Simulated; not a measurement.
Unnamed-code run on Co3Bi (Pm-3m, 4 atoms in the cell): self-consistent single point.

Method of the run: revPBE, default PAW files made with PBE (plane waves; the unnamed code).

```yaml
crystal:
  lattice:
    - [3.75884, 0.00000, 0.00000]
    - [0.00000, 3.75884, 0.00000]
    - [0.00000, 0.00000, 3.75884]
  atoms:
    - { symbol: Co, position: [0.00000, 0.50000, 0.50000], spin: 3.0 }
    - { symbol: Co, position: [0.50000, 0.50000, 0.00000], spin: 3.0 }
    - { symbol: Co, position: [0.50000, 0.00000, 0.50000], spin: 3.0 }
    - { symbol: Bi, position: [0.00000, 0.00000, 0.00000] }
```
(The spins are starting values, not results.)

Reference input (self-consistent single point, DFT, revPBE, plane waves, default PAW files made with PBE): basis.ecutwfc = 30.9 Ry; kpoints.mp_grid.grid = 6 6 6; hamiltonian.xc = revpbe; hamiltonian.pseudopotentials = {kind: paw} (the program's default PAW files); magnetization.spin_polarized = true; scf.occupations.method = cold; scf.occupations.width = 0.02 Ry. This run's input differs from it in these lines:

Unnamed-code input:
```diff
@@ -20,3 +20,3 @@
 scf:
-  occupations: { method: cold, width: 0.02 Ry }
+  occupations: { method: cold, width: 0.0367 Ry }
 output:
```

The program printed (abridged):

```
SCF iter   1: F=—  HF=-27791.818061 eV  |F-HF|=—  |Δ(HF+E_count)|=         —  Δρ=1.44e-1 (↑1.44e-1 ↓1.22e-1)  dr2=1.01e0  dr2_m=8.48e0  M=4.574 μB ∫|m|=4.920 μB  β_m=0.30  ethr=1.52e-3  ⟨swp⟩=1.0  Hψ=8783  notcnv=0
Mixer restart at iter 1: flushing history
all-band conjugate gradients solve this SCF's bands
preconditioner: auto → Kerker (q_TF=auto, 2.829 Å⁻¹)
spin=Collinear: Kerker preconditioning applied to the charge; magnetization (m = ρ↑ − ρ↓) channel mixes plain (no charge-response kernel on spin).
   [... lines left out ...]
SCF iter  18: F=—  HF=-27794.416193 eV  |F-HF|=—  |Δ(HF+E_count)|=   4.62e-7  S|Δr|=    0.00e0  Δρ=2.64e-5 (↑2.64e-5 ↓9.72e-6)  dr2=3.13e-7  dr2_m=6.30e-8  M=2.819 μB ∫|m|=3.235 μB  β_m=0.99  ethr=1.05e-9  ⟨swp⟩=2.1  Hψ=2835  notcnv=0  defer=107
SCF iter  19: F=-27794.416193 eV  HF=-27794.416193 eV  |F-HF|=3.99e-8  |Δ(HF+E_count)|=   1.47e-8  S|Δr|=    0.00e0  Δρ=7.77e-6 (↑7.77e-6 ↓4.34e-6)  dr2=3.33e-8  dr2_m=4.67e-9  M=2.819 μB ∫|m|=3.235 μB  ethr=1.52e-10  ⟨swp⟩=8.6  Hψ=7431  notcnv=0
SCF 1 converged in 19 iterations: F = -27794.416193 eV  dr2 = 3.33e-8
Stability not checked (fill_not_monotonic)
Magnetization: 2.8191 μB (34.4096 up, 31.5904 down)
Absolute magnetization: 3.2347 μB (∫|ρ↑−ρ↓|, with the PAW one-centre terms)
Spin contamination: 0.0471 ħ² per cell (⟨S²⟩ above its minimum at these occupations)
Per-site moments (μB) at R_I (Å): [(1.004760702276535, 1.0963854337517263), (1.0047607022765364, 1.0963854337517263), (1.0047607022765364, 1.0963854337517263), (-0.037975211300050146, 1.0963854337517263)]
Free energy (F): -27794.416193 eV
Internal energy: -27794.468198 eV  (E = F + TS)
E sigma→0 (E₀):  -27794.433528 eV
   [... lines left out ...]
Fermi energy:    19.073839 eV
   [... lines left out ...]
  atom   1  Co     0.00000000    -0.00000000     0.00000000
   [... zero for the other atoms too ...]
--- Stress (GPa, compression-positive) ---
       10.384884      -0.000000       0.000000
       -0.000000      10.384884       0.000000
        0.000000       0.000000      10.384884
  P = ⅓ Tr σ = 10.3849 GPa (103.849 kbar)
  The stress holds the Pulay correction. Without it, at fixed plane waves, as pw.x and ABINIT print it: P = 10.2572 GPa
```

The run converged in 19 iterations. Against the reference run the free energy goes up by 12.9 meV/atom, the pressure goes from 6.71 to 10.38 GPa and the size of the net moment goes from 0.22 to 0.70 μB/atom. The two runs thus ended in different magnetic states, and neither was checked for stability, so these differences mix the direct effect of the smearing width with that of the changed moment.

The starting cell was generated: these elements placed on a structure prototype, without a prior relaxation; it need not be a known phase or ordering of this composition. Its lattice was rescaled by a random factor within 2.5 % of one. The magnetic order is the one reached from the typed start; others were not searched systematically. With a pressure of about 10 GPa the cell is away from its equilibrium volume at this level. The unnamed code's pressure includes its estimate of the finite-basis (Pulay) stress.
